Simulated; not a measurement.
Starting structure for CO on the (101) surface of alpha cristobalite (a metastable polymorph) (every outer O closed by H; a constructed slab, bottom: O), one in a cell of 44 Å², started at the site 'top H #2'.

Host crystal: alpha cristobalite, with a band gap (PBE, scalar-relativistic without spin-orbit coupling).

```yaml
crystal:
  lattice:
    - [5.08305, 0.00000, 0.00000]
    - [0.00000, 8.73100, 0.00000]
    - [0.00000, 0.00000, 29.00000]
  atoms:
    - { symbol: O, position: [0.84025, 0.17078, 0.36023] }
    - { symbol: O, position: [0.19192, 0.45773, 0.36063] }
    - { symbol: Si, position: [0.79745, 0.09103, 0.41061] }
    - { symbol: O, position: [0.82663, 0.90518, 0.40492] }
    - { symbol: Si, position: [0.27273, 0.53864, 0.41033] }
    - { symbol: O, position: [0.50006, 0.12098, 0.42955] }
    - { symbol: O, position: [0.52545, 0.65126, 0.40328] }
    - { symbol: O, position: [0.02191, 0.63473, 0.42838] }
    - { symbol: O, position: [0.00162, 0.16350, 0.44839] }
    - { symbol: Si, position: [0.76255, 0.74240, 0.42992] }
    - { symbol: O, position: [0.33595, 0.40523, 0.44813] }
    - { symbol: Si, position: [0.29806, 0.22320, 0.45987] }
    - { symbol: O, position: [0.68036, 0.77351, 0.48314] }
    - { symbol: O, position: [0.35596, 0.19884, 0.51441] }
    - { symbol: Si, position: [0.65478, 0.74905, 0.53825] }
    - { symbol: O, position: [0.70621, 0.56997, 0.55053] }
    - { symbol: Si, position: [0.26806, 0.23115, 0.56754] }
    - { symbol: O, position: [0.35844, 0.79899, 0.55291] }
    - { symbol: O, position: [0.49942, 0.32480, 0.59415] }
    - { symbol: O, position: [0.99806, 0.32959, 0.56842] }
    - { symbol: O, position: [0.85764, 0.86310, 0.56523] }
    - { symbol: Si, position: [0.75811, 0.43390, 0.58847] }
    - { symbol: O, position: [0.22328, 0.06563, 0.59307] }
    - { symbol: Si, position: [0.15055, 0.88533, 0.58660] }
    - { symbol: O, position: [0.81795, 0.50655, 0.63921] }
    - { symbol: O, position: [0.13653, 0.79888, 0.63730] }
    - { symbol: H, position: [0.95283, 0.26135, 0.35900] }
    - { symbol: H, position: [0.33628, 0.43826, 0.33958] }
    - { symbol: H, position: [0.93729, 0.59422, 0.64082] }
    - { symbol: H, position: [0.28809, 0.80791, 0.65738] }
    - { symbol: C, position: [0.93729, 0.59422, 0.71945] }
    - { symbol: O, position: [0.93729, 0.59422, 0.75910] }
```

Level of theory: PBE with D3(BJ) dispersion (plane waves to 420 eV, PAW).

Set-up: 32 atoms, 9.2 Å thick at the start with caps and adatoms under the adsorbate (thin: gaps and levels are the slab's own); mesh 4x3x1; 0.01 eV smearing; dipole correction on; 15 atoms held, the rest relaxed; no symmetry held; no spin, no spin-orbit, no U. Held atoms (counted from 1): 1, 2, 3, 4, 5, 6, 7, 8, 9, 10, 11, 12, 13, 27, 28.

**Question.** Which atoms move most when this structure relaxes, how far, and what energy is gained?

**Answer.** the energy falls by 0.46 eV. At the end no host atom lies within bonding distance. In D3-corrected PBE it is, or lies within 0.03 eV of, the lowest of the starts that converged. Moves over a fifth of the largest (Å, atoms counted from 1):

```tsv
atom	Δx	Δy	Δz
O32	4.14	1.39	-0.88
C31	3.36	1.55	-0.54
```

Path of the relaxation:

```tsv
step	E − E_final (eV)	largest force component (eV/Å)
1	0.461	2.157
10	0.185	0.326
19	0.153	0.140
27	0.110	0.197
35	0.047	0.154
42	0.030	0.178
49	0.003	0.369
57	0.000	0.016
```
